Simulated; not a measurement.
InSe (P-6m2, No. 187; cell taken from a computed entry) was calculated with PBE-D3(BJ) (plane waves, PAW).

Numerical settings: plane-wave cutoff 500 eV, scalar-relativistic PAW data made under PBE.

Computed at the level's own relaxed cell.

Problem. Give the computed equilibrium volume per atom, lattice parameter a and lattice parameter c.

Solution. 
equilibrium volume per atom: 29.29 Å³/atom
lattice parameter a: 4.036 Å
lattice parameter c: 16.609 Å

Note: the relaxation could not lower the start's symmetry, so the cell can be a saddle point above a distorted one.

Spin–orbit coupling is not included.

It cost very roughly 15 core-minutes of CPU time.
